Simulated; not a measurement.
Start from BeTe in the zinc blende structure (space group F-43m, No. 216).

```
CELL_PARAMETERS angstrom
      0.00000     2.83176     2.83176
      2.83176     0.00000     2.83176
      2.83176     2.83176     0.00000
ATOMIC_POSITIONS crystal
  Be 0.00000 0.00000 0.00000
  Te 0.25000 0.25000 0.25000
```

Cartesian axes are those of the cell as printed.

All numbers come from PBE (PAW, spin-orbit coupling left out).

Base values:

Pressure: 0.01 GPa

One thing is altered: uniaxial strain ε_zz = −2.00 %, all other strain components held at zero; the atoms relax in the strained cell.

Task: What happens to the energy relative to the base and pressure?

Result: The energy increases by 2.8 meV/atom; the pressure (mean of the normal stresses, compression positive) rises by 1.186 GPa (0.01 GPa → 1.19 GPa).

Whether these cells are dynamically stable was not tested.
